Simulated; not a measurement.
The (10-12) surface of rhombohedral As in its 1x1 cell, outermost plane spacing 0.22 Å in the ideal cut

Level of theory: PBE with D3(BJ) dispersion (plane waves to 420 eV, PAW).

Slab: 24 atoms, 10.3 Å thick at the start (thin: gaps and levels are the slab's own); k 10x3x1, smearing 0.1 eV, dipole-corrected; all atoms relaxed; symmetry of the start imposed; no spin, no spin-orbit, no U.

```json
{
 "surface energy (mean of both faces)": "0.76 J/m²",
 "surface_energy_before_relaxation": "1.33 J/m² (from free energies at this smearing)",
 "work_function_of_the_top_face": "4.74 eV",
 "energy_released_by_relaxation": "3.31 eV",
 "cost": "around 30 core-minutes (rough)"
}
```
